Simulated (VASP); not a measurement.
**Bulk modulus of rock-salt oxides and chalcogenides of divalent metals: PBEsol against PBE**

VASP (plane waves, PAW); cells keep the symmetry of their structure type. Static lattice, from a third-order Birch-Murnaghan fit over five volumes at each level.

Here x stands for PBE B0 and y for PBEsol B0.

| solid | PBE B0 (GPa) | PBEsol B0 (GPa) | cut-off (eV) |
|---|---|---|---|
| SrTe | 32.3 | 35.6 | 520 |
| SnTe | 40.3 | 46.9 | 520 |
| PbSe | 46.5 | 53.1 | 520 |
| MgSe | 61.1 | 65.4 | 520 |
| BaO | 67.9 | 76.4 | 520 |
| MgS | 74.7 | ? | 520 |
| MgO | 151.7 | 160.4 | 520 |

### Question
Using a straight line, estimate the missing y at x = 74.7 from the other rows, showing the fit.

### Answer
With u = x - 67, the rows have u = -34.70, -26.70, -20.50, -5.90, 0.90, 84.70. Means: u -0.36667, y 72.97. About the means, the sum of products is 9853.2 and the sum of squares of u is 9546.1; the slope is their ratio. Least squares gives y = 73.35 + 1.03217·u. Residuals (row less fit): -1.93, 1.11, 0.91, -1.86, 2.12, -0.37; standard error 1.86 (degrees of freedom: 4). The slope is 1.03 with a standard error of 0.019. At the withheld row, u = 7.70, so y = 73.35 + 1.03217 × 7.70 = 81.30 GPa. The calculation gives 78.9 GPa, 2.40 GPa below the prediction (1.9 % of the range of y in the table). The row lies between fitted rows. From the scatter of the fitted rows alone, a prediction at this place has a standard error of 2.02 GPa, so the miss is 1.2 times that.

SnTe stands in this structure, which distorts at low temperature. The rows are a random draw from the solids of this series computed here; series whose standard error about the line passes 12 to 30 % of the range of y, or with no trend, aren't shown in this form.
